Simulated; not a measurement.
Levels about the gap of amorphous Si30N42Ca3 (75 atoms in a cell of 858 Å³, 3.00 g/cm³; zone centre alone, so wide bands show as single levels with stretches between that a denser mesh fills), at the geometry that PBE relaxed, where it gives 5.5 GPa on a denser mesh. The participation number counts the atoms over which a state spreads; weights are charges in smoothed Voronoi cells. The levels come from a single point, so bond lengths are those of that geometry. Method of the levels: PBE, scalar-relativistic without spin-orbit coupling. Sampling: the zone centre alone; Fermi-Dirac width 0.02 eV; no spin polarisation. At PBE the levels at the filled edge of the gap are localised (band-tail or defect states), and the nearest spread-out levels lie 3.0 eV apart at the zone centre.

A CHGNet melt-quench gave the starting glass, which DFT then relaxed. N atoms were pushed apart under 1.9 Å during the dynamics, to hinder bonds among them. The hot cell started wider than the set density and was brought back towards it in steps. It is the lowest in DFT energy of 2 quenches. It is a model cell: composition and starting density were chosen by hand, and all elements were melted together. No dispersion term was used. Its density started from a set value of 3.00 and ended at 3.00 g/cm³. Cooling (nominally 450 K/ps over its main leg) ran many orders faster than in experiment, which tends to leave more defects and strain. One small periodic cell is one sample of the glass; other quenches scatter about these values. The volume was held where the preparation left it and the shape relaxed, at a PBE pressure of 5.5 GPa. Stress components on the final sampling reach 5.6 GPa.

| E - E(highest filled), eV | filling | participation number | largest on | weight N | weight Si | weight Ca |
|---|---|---|---|---|---|---|
| -0.78 | filled | 26.4 | N, 3 neighbours | 0.88 | 0.11 | 0.01 |
| -0.68 | filled | 27.8 | N, 3 neighbours | 0.89 | 0.10 | 0.01 |
| -0.66 | filled | 20.3 | N, 3 neighbours | 0.87 | 0.12 | 0.01 |
| -0.56 | filled | 16.1 | N, 3 neighbours | 0.87 | 0.11 | 0.01 |
| -0.43 | filled | 14.1 | N, 3 neighbours | 0.89 | 0.10 | 0.01 |
| -0.19 | filled | 9.0 | N, 3 neighbours | 0.89 | 0.10 | 0.01 |
| 0.00 | filled | 4.9 | N, 3 neighbours | 0.88 | 0.11 | 0.02 |
| 2.52 | empty | 15.0 | Si, 3 neighbours | 0.46 | 0.52 | 0.02 |
| 2.92 | empty | 7.2 | Si, 3 neighbours | 0.43 | 0.54 | 0.03 |
| 3.48 | empty | 32.4 | Si, 4 neighbours | 0.44 | 0.47 | 0.09 |
| 3.60 | empty | 18.4 | Si, 5 neighbours | 0.46 | 0.51 | 0.03 |
| 3.84 | empty | 32.7 | Si, 3 neighbours | 0.43 | 0.43 | 0.14 |
| 3.98 | empty | 40.6 | Si, 4 neighbours | 0.43 | 0.44 | 0.13 |
| 4.13 | empty | 46.3 | Si, 4 neighbours | 0.44 | 0.49 | 0.08 |

Most localised among these is the filled level at +0.00 eV, on a N atom, which has 3 neighbours (Si 1.67 Å, Si 1.70 Å, Ca 2.37 Å).
